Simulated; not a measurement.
Take CaF$_{2}$ in the fluorite structure (space group Fm-3m, No. 225; a = 5.511 Å) as the base. Axes: x, y, z lie along the cube axes.

Computed with PBE (PAW; 420 eV plane waves; no spin-orbit coupling).

It is then changed as follows: a free-standing slab of 2 layers (6 atoms, 3 a layer) is cut normal to [111], with 15 Å of vacuum and the in-plane cell held at bulk.

Q: What does the calculation give for the excess energy per area of both faces and gap character after the change?

A: The excess energy per area of both faces (slab less bulk energy over the cell's area: twice a surface energy) amounts to 0.74 J/m²; the gap character amounts to indirect, Γ–M (83 % along) → Γ.

The excess energy carries the mismatch between the slab's and the bulk's meshes. Whether these cells are dynamically stable was not tested. Labels are those of the standard path for the cell's own space group.
